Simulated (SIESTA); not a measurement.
## Worked example: self-consistent single point of CdIn₂O₄ (Fd-3m, 14 atoms in the cell) in SIESTA

Method: GGA PBE, numerical atomic orbitals DZP, PseudoDojo PBE standard norm-conserving potentials (rewritten from UPF to PSML) (SIESTA 5.4.2).

The input file:

```
# files in the folder: Cd.psml In.psml O.psml (PseudoDojo PBE standard)
SystemName  CdIn2O4
SystemLabel CdIn2O4

NumberOfAtoms                14
NumberOfSpecies              3
%block ChemicalSpeciesLabel
  1 48 Cd
  2 49 In
  3 8 O
%endblock ChemicalSpeciesLabel
LatticeConstant              1.0 Bohr
%block LatticeVectors
     0.000000000    8.762361463    8.762361463
     8.762361463    0.000000000    8.762361463
     8.762361463    8.762361463    0.000000000
%endblock LatticeVectors
AtomicCoordinatesFormat      Bohr
%block AtomicCoordinatesAndAtomicSpecies
     4.381180732    4.381180732    4.381180732  1
     0.000000000    0.000000000    0.000000000  1
    10.952951829    6.571771097    6.571771097  2
     6.571771097    6.571771097   10.952951829  2
     6.571771097   10.952951829    6.571771097  2
    10.952951829   10.952951829   10.952951829  2
    15.101929982   15.101929982   15.101929982  3
     6.803973676   10.720749250   10.720749250  3
    11.185154408   11.185154408   15.101929982  3
    10.720749250    6.803973676   10.720749250  3
    15.101929982   11.185154408   11.185154408  3
     6.803973676    6.803973676    6.803973676  3
    11.185154408   15.101929982   11.185154408  3
    10.720749250   10.720749250    6.803973676  3
%endblock AtomicCoordinatesAndAtomicSpecies

XC.functional                GGA
XC.authors                   PBE
PAO.BasisSize                DZP
PAO.EnergyShift              0.01 Ry
MeshCutoff                   400 Ry
%block kgrid.MonkhorstPack
    5   0   0  0.0
    0   5   0  0.0
    0   0   5  0.0
%endblock kgrid.MonkhorstPack
OccupationFunction           FD
ElectronicTemperature        10 K

MaxSCFIterations             150
SCF.Mixer.Method             Pulay
SCF.Mixer.Weight             0.2
SCF.Mixer.History            8
SCF.DM.Tolerance             1.0E-05
Diag.ParallelOverK           true
WriteForces                  true
```

The program printed (abridged):

```
reinit: Reading from file input.fdf

reinit: System Name: CdIn2O4
reinit: System Label: CdIn2O4

coor:   Atomic-coordinates input format  =     Cartesian coordinates
coor:                                            (in Bohr units)

siesta: Atomic coordinates (Bohr) and species
siesta:      4.38118   4.38118   4.38118  1        1
siesta:      0.00000   0.00000   0.00000  1        2
siesta:     10.95295   6.57177   6.57177  2        3
siesta:      6.57177   6.57177  10.95295  2        4
siesta:      6.57177  10.95295   6.57177  2        5
siesta:     10.95295  10.95295  10.95295  2        6
siesta:     15.10193  15.10193  15.10193  3        7
siesta:      6.80397  10.72075  10.72075  3        8
siesta:     11.18515  11.18515  15.10193  3        9
siesta:     10.72075   6.80397  10.72075  3       10
siesta:     15.10193  11.18515  11.18515  3       11
siesta:      6.80397   6.80397   6.80397  3       12
siesta:     11.18515  15.10193  11.18515  3       13
siesta:     10.72075  10.72075   6.80397  3       14

siesta: System type = bulk

initatomlists: Number of atoms, orbitals, and projectors:     14   214   212

siesta: ******************** Simulation parameters ****************************
redata: Spin configuration                          = none
redata: Time-Reversal Symmetry                      = T
redata: Number of Atomic Species                    =        3
redata: Mesh Cutoff                                 =   400.0000 Ry
redata: Net charge of the system                    =     0.0000 |e|
redata: Min. number of SCF Iter                     =        0
redata: Max. number of SCF Iter                     =      150
redata: SCF convergence failure will abort job
redata: SCF mix quantity                            = Hamiltonian
redata: Mix DM or H after convergence               =   F
redata: Recompute H after scf cycle                 =   F
redata: Mix DM in first SCF step                    =   T
   [... lines left out ...]
diag: Parallel distribution                         =     1 x     1
diag: Used triangular part                          = Lower
diag: Absolute tolerance                            =  0.100E-15
diag: Orthogonalization factor                      =  0.100E-05
diag: Memory factor                                 =  1.0000

superc: Internal auxiliary supercell:     5 x     5 x     5  =     125
superc: Number of atoms, orbitals, and projectors:   1750  26750  26500

                        Single-point calculation

superc: Internal auxiliary supercell:     5 x     5 x     5  =     125
superc: Number of atoms, orbitals, and projectors:   1750  26750  26500

outcell: Unit cell vectors (Ang):
        0.000000    4.636842    4.636842
        4.636842    0.000000    4.636842
        4.636842    4.636842    0.000000

outcell: Cell vector modules (Ang)   :    6.557485    6.557485    6.557485
outcell: Cell angles (23,13,12) (deg):     60.0000     60.0000     60.0000
outcell: Cell volume (Ang**3)        :    199.3870
new_DM -- step:     1
Initializing Density Matrix...

Attempting to read DM from file... Failed...
DM filled with atomic data:

InitMesh: MESH = 72 x 72 x 72 = 373248
InitMesh: Mesh cutoff (required, used) =   400.000   499.786 Ry

stepf: Fermi-Dirac step function
        iscf     Eharris(eV)        E_KS(eV)     FreeEng(eV)     dDmax    Ef(eV) dHmax(eV)
   scf:    1   -20311.937991   -20349.052686   -20349.052686  1.522363 -5.626018 13.938404
   scf:    2   -20379.390622   -20366.737482   -20366.737482  0.198044 -5.526008  6.497219
   scf:    3   -20371.341824   -20370.231024   -20370.231024  0.199705 -4.993429  1.033405
   scf:    4   -20370.225487   -20370.314215   -20370.314215  0.066213 -5.637191  0.550659
   scf:    5   -20370.395426   -20370.358999   -20370.358999  0.010333 -5.543170  0.336990
   scf:    6   -20370.389347   -20370.377164   -20370.377164  0.011855 -5.456772  0.101498
   scf:    7   -20370.377881   -20370.378763   -20370.378763  0.008606 -5.401919  0.041640
   scf:    8   -20370.379346   -20370.379164   -20370.379164  0.001512 -5.411695  0.012993
   scf:    9   -20370.379195   -20370.379183   -20370.379183  0.000577 -5.416112  0.002130
   scf:   10   -20370.379183   -20370.379183   -20370.379183  0.000193 -5.417309  0.001155
   scf:   11   -20370.379183   -20370.379183   -20370.379183  0.000062 -5.416819  0.000186
   scf:   12   -20370.379183   -20370.379183   -20370.379183  0.000012 -5.416878  0.000008
   scf:   13   -20370.379183   -20370.379183   -20370.379183  0.000000 -5.416875  0.000001
SCF Convergence by DM+H criterion
max |DM_out - DM_in|         :     0.0000003398
max |H_out - H_in|      (eV) :     0.0000010001
SCF cycle converged after 13 iterations

Using DM_out to compute the final energy and forces

siesta: E_KS(eV) =           -20370.3792

siesta: E_KS - E_eggbox =    -20370.3792

siesta: Atomic forces (eV/Ang):
     1    0.000015    0.000015    0.000015
     2   -0.000015   -0.000015   -0.000015
     3   -0.000000    0.000000    0.000000
     4    0.000000    0.000000   -0.000000
     5    0.000000   -0.000000    0.000000
     6   -0.000000   -0.000000   -0.000000
     7    0.063084    0.063084    0.063083
     8   -0.062843    0.062872    0.062872
     9   -0.062872   -0.062872    0.062843
    10    0.062872   -0.062843    0.062872
    11    0.062843   -0.062872   -0.062872
    12   -0.063084   -0.063084   -0.063084
    13   -0.062872    0.062843   -0.062872
    14    0.062872    0.062872   -0.062843
   Tot    0.000000    0.000000    0.000000
   Max    0.063084
   Res    0.047561    sqrt( Sum f_i^2 / 3N )
   Max    0.063084    constrained

Stress tensor Voigt[x,y,z,yz,xz,xy] (kbar):      -21.11      -21.11      -21.11       -0.05       -0.05       -0.05
(Free)E + p*V (eV/cell)   -20367.7520
Target enthalpy (eV/cell)   -20370.3792

siesta: Program's energy decomposition (eV):
siesta: Ebs     =     -2934.420561
siesta: Eions   =     27769.390533
siesta: Ena     =      3305.098084
siesta: Ekin    =     10375.126717
siesta: Enl     =     -1972.756559
siesta: Eso     =         0.000000
siesta: Edftu   =         0.000000
siesta: DEna    =       101.634678
siesta: DUscf   =         7.037894
siesta: DUext   =         0.000000
siesta: Ex      =     -4157.849447
siesta: Ec      =      -259.280017
siesta: Exc     =     -4417.129464
siesta: Eharris =    -20370.379183
siesta: Etot    =    -20370.379183
siesta: FreeEng =    -20370.379183

siesta: Atomic forces (eV/Ang):
siesta:      1    0.000015    0.000015    0.000015
siesta:      2   -0.000015   -0.000015   -0.000015
siesta:      3   -0.000000    0.000000    0.000000
siesta:      4    0.000000    0.000000   -0.000000
siesta:      5    0.000000   -0.000000    0.000000
siesta:      6   -0.000000   -0.000000   -0.000000
siesta:      7    0.063084    0.063084    0.063083
siesta:      8   -0.062843    0.062872    0.062872
siesta:      9   -0.062872   -0.062872    0.062843
siesta:     10    0.062872   -0.062843    0.062872
siesta:     11    0.062843   -0.062872   -0.062872
siesta:     12   -0.063084   -0.063084   -0.063084
siesta:     13   -0.062872    0.062843   -0.062872
siesta:     14    0.062872    0.062872   -0.062843
siesta: ----------------------------------------
siesta:    Tot    0.000000    0.000000    0.000000

siesta: Stress tensor (static) (eV/Ang**3):
siesta:    -0.013176   -0.000033   -0.000033
siesta:    -0.000033   -0.013176   -0.000033
siesta:    -0.000033   -0.000033   -0.013176

siesta: Cell volume =        199.387023 Ang**3

siesta: Pressure (static):
siesta:                Solid            Molecule  Units
siesta:           0.00014351          0.00011499  Ry/Bohr**3
siesta:           0.01317643          0.01055797  eV/Ang**3
siesta:          21.11097566         16.91573531  kBar
```

The run converged in 13 iterations.

The starting cell comes from a database of computed structures (which also holds hypothetical and non-ambient phases and stackings), without a prior relaxation at this level. Its lattice was rescaled by a random factor within 2.5 % of one. Values carry the incompleteness of an atom-centred basis.

Cost on one core of a shared machine: roughly 3 min.
